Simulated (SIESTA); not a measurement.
## A self-consistent single point of a (001) slab of ZrC (cut from a parent of space group no. 225; 8 atoms in the cell) with SIESTA

Level of theory: GGA PBE, numerical atomic orbitals DZP, PseudoDojo PBE standard norm-conserving potentials (rewritten from UPF to PSML) in SIESTA.

This input was run:

```
# files in the folder: C.psml Zr.psml (PseudoDojo PBE standard)
SystemName  ZrC
SystemLabel siesta

NumberOfAtoms                8
NumberOfSpecies              2
%block ChemicalSpeciesLabel
  1 6 C
  2 40 Zr
%endblock ChemicalSpeciesLabel
LatticeConstant              1.0 Ang
%block LatticeVectors
     3.333372000    0.000000000    0.000000000
    -3.333372000    3.333372000    0.000000000
     0.000000000    0.000000000   21.071198000
%endblock LatticeVectors
AtomicCoordinatesFormat      Ang
%block AtomicCoordinatesAndAtomicSpecies
     1.666686000    1.666686000    9.357107967  1
     0.000000000    0.000000000    6.999999474  1
     1.666686000    1.666686000   14.071198526  1
     0.000000000    0.000000000   11.714090033  1
     0.000000000    0.000000000    9.357107967  2
     1.666686000    1.666686000    6.999999474  2
     0.000000000    0.000000000   14.071198526  2
     1.666686000    1.666686000   11.714090033  2
%endblock AtomicCoordinatesAndAtomicSpecies

XC.functional                GGA
XC.authors                   PBE
PAO.BasisSize                DZP
PAO.EnergyShift              0.01 Ry
MeshCutoff                   400 Ry
%block kgrid.MonkhorstPack
    6   0   0  0.0
    0   6   0  0.0
    0   0   1  0.0
%endblock kgrid.MonkhorstPack
OccupationFunction           FD
ElectronicTemperature        0.1 eV

MaxSCFIterations             150
SCF.Mixer.Method             Pulay
SCF.Mixer.Weight             0.1
SCF.Mixer.History            8
SCF.DM.Tolerance             1.0E-04
Diag.ParallelOverK           true
WriteForces                  true
```

Output, abridged:

```
reinit: Reading from file input.fdf

reinit: System Name: ZrC
reinit: System Label: siesta

coor:   Atomic-coordinates input format  =     Cartesian coordinates
coor:                                          (in Angstroms)

siesta: Atomic coordinates (Bohr) and species
siesta:      3.14958   3.14958  17.68237  1        1
siesta:      0.00000   0.00000  13.22808  1        2
siesta:      3.14958   3.14958  26.59071  1        3
siesta:      0.00000   0.00000  22.13642  1        4
siesta:      0.00000   0.00000  17.68237  2        5
siesta:      3.14958   3.14958  13.22808  2        6
siesta:      0.00000   0.00000  26.59071  2        7
siesta:      3.14958   3.14958  22.13642  2        8

siesta: System type = slab

initatomlists: Number of atoms, orbitals, and projectors:      8   128   104

siesta: ******************** Simulation parameters ****************************
redata: Spin configuration                          = none
redata: Time-Reversal Symmetry                      = T
redata: Number of Atomic Species                    =        2
redata: Mesh Cutoff                                 =   400.0000 Ry
redata: Net charge of the system                    =     0.0000 |e|
redata: Min. number of SCF Iter                     =        0
redata: Max. number of SCF Iter                     =      150
redata: SCF convergence failure will abort job
redata: SCF mix quantity                            = Hamiltonian
redata: Mix DM or H after convergence               =   F
redata: Recompute H after scf cycle                 =   F
redata: Mix DM in first SCF step                    =   T
redata: No kicks to SCF
redata: DM Mixing Weight for Kicks                  =     0.5000
redata: Require Harris convergence for SCF          =   F
redata: Harris energy tolerance for SCF             =     0.000100 eV
redata: Require DM convergence for SCF              =   T
   [... lines left out ...]
diag: Parallel distribution                         =     1 x     1
diag: Used triangular part                          = Lower
diag: Absolute tolerance                            =  0.100E-15
diag: Orthogonalization factor                      =  0.100E-05
diag: Memory factor                                 =  1.0000

superc: Internal auxiliary supercell:     9 x     5 x     1  =      45
superc: Number of atoms, orbitals, and projectors:    360   5760   4680

                        Single-point calculation

superc: Internal auxiliary supercell:     9 x     5 x     1  =      45
superc: Number of atoms, orbitals, and projectors:    360   5760   4680

outcell: Unit cell vectors (Ang):
        3.333372    0.000000    0.000000
       -3.333372    3.333372    0.000000
        0.000000    0.000000   21.071198

outcell: Cell vector modules (Ang)   :    3.333372    4.714100   21.071198
outcell: Cell angles (23,13,12) (deg):     90.0000     90.0000    135.0000
outcell: Cell volume (Ang**3)        :    234.1299
new_DM -- step:     1
Initializing Density Matrix...

Attempting to read DM from file... Failed...
DM filled with atomic data:

InitMesh: MESH = 36 x 54 x 288 = 559872
InitMesh: Mesh cutoff (required, used) =   400.000   402.948 Ry

stepf: Fermi-Dirac step function
        iscf     Eharris(eV)        E_KS(eV)     FreeEng(eV)     dDmax    Ef(eV) dHmax(eV)
   scf:    1    -6078.769683    -6144.177394    -6144.193380  1.840057 -6.357591 15.450064
   scf:    2    -6168.233834    -6157.378907    -6157.397819  0.083701 -5.600105  8.296762
   scf:    3    -6169.177731    -6165.702822    -6165.752236  0.163287 -4.840953  3.998067
   scf:    4    -6129.068454    -6154.293216    -6154.341537  0.134328 -5.320289 19.952196
   scf:    5    -6167.051327    -6166.381205    -6166.431598  0.174615 -4.721684  0.744504
   scf:    6    -6165.921764    -6166.263118    -6166.312665  0.030998 -4.712491  2.326299
   [... 5 lines left out ...]
   scf:   12    -6166.456870    -6166.452913    -6166.505732  0.005348 -4.559104  0.140975
   scf:   13    -6166.453574    -6166.453316    -6166.506194  0.000859 -4.558121  0.072870
   scf:   14    -6166.453345    -6166.453404    -6166.506346  0.000989 -4.555707  0.002150
   scf:   15    -6166.453397    -6166.453401    -6166.506346  0.000120 -4.555068  0.003907
   scf:   16    -6166.453411    -6166.453406    -6166.506347  0.000072 -4.555073  0.000897
SCF Convergence by DM+H criterion
max |DM_out - DM_in|         :     0.0000719549
max |H_out - H_in|      (eV) :     0.0008971014
SCF cycle converged after 16 iterations

Using DM_out to compute the final energy and forces

siesta: E_KS(eV) =            -6166.4534

siesta: E_KS - E_eggbox =     -6166.4534

siesta: Atomic forces (eV/Ang):
     1    0.000000   -0.000000   -0.541781
     2    0.000000   -0.000000   -0.527815
     3    0.000000   -0.000000    0.527824
     4    0.000000   -0.000000    0.541744
     5    0.000000    0.000000    0.095615
     6   -0.000000   -0.000000    1.281228
     7   -0.000000   -0.000000   -1.281197
     8    0.000000    0.000000   -0.095617
   Tot    0.000000    0.000000    0.000000
   Max    1.281228
   Res    0.430382    sqrt( Sum f_i^2 / 3N )
   Max    1.281228    constrained

Stress tensor Voigt[x,y,z,yz,xz,xy] (kbar):       37.61       37.60       29.19       -0.00        0.00       -0.16
(Free)E + p*V (eV/cell)    -6171.5919
Target enthalpy (eV/cell)    -6166.5063

siesta: Program's energy decomposition (eV):
siesta: Ebs     =     -1442.077286
siesta: Eions   =      9614.369847
siesta: Ena     =      2150.390278
siesta: Ekin    =      1982.316468
siesta: Enl     =       562.934868
siesta: Eso     =         0.000000
siesta: Edftu   =         0.000000
siesta: DEna    =        66.638764
siesta: DUscf   =         3.805746
siesta: DUext   =         0.000000
siesta: Ex      =     -1217.852976
siesta: Ec      =      -100.316707
siesta: Exc     =     -1318.169684
siesta: Eharris =     -6166.453411
siesta: Etot    =     -6166.453406
siesta: FreeEng =     -6166.506347

siesta: Atomic forces (eV/Ang):
siesta:      1    0.000000   -0.000000   -0.541781
siesta:      2    0.000000   -0.000000   -0.527815
siesta:      3    0.000000   -0.000000    0.527824
siesta:      4    0.000000   -0.000000    0.541744
siesta:      5    0.000000    0.000000    0.095615
siesta:      6   -0.000000   -0.000000    1.281228
siesta:      7   -0.000000   -0.000000   -1.281197
siesta:      8    0.000000    0.000000   -0.095617
siesta: ----------------------------------------
siesta:    Tot    0.000000    0.000000    0.000000

siesta: Stress tensor (static) (eV/Ang**3):
siesta:     0.023475   -0.000101    0.000000
siesta:    -0.000101    0.023469   -0.000000
siesta:     0.000000   -0.000000    0.018220

siesta: Cell volume =        234.129854 Ang**3

siesta: Pressure (static):
siesta:                Solid            Molecule  Units
siesta:          -0.00023657         -0.00017027  Ry/Bohr**3
siesta:          -0.02172115         -0.01563360  eV/Ang**3
siesta:         -34.80111545        -25.04779166  kBar

siesta: Electric dipole (a.u.)  =   -0.000000    0.000000   -0.000021
siesta: Electric dipole (Debye) =   -0.000000    0.000000   -0.000054
```

The run converged in 16 iterations.

The starting cell has typed, rounded lattice constants, without a prior relaxation at this level. The slab is cut from that crystal, and its faces are unrelaxed. Its lattice was rescaled by up to half a per cent. Spin polarisation is off, though cut faces can carry moments; the slab shows no gap. Values carry the incompleteness of an atom-centred basis. Forces in this geometry exceed 1 eV/Å.

Cost on one core of a shared machine: roughly 3 min.
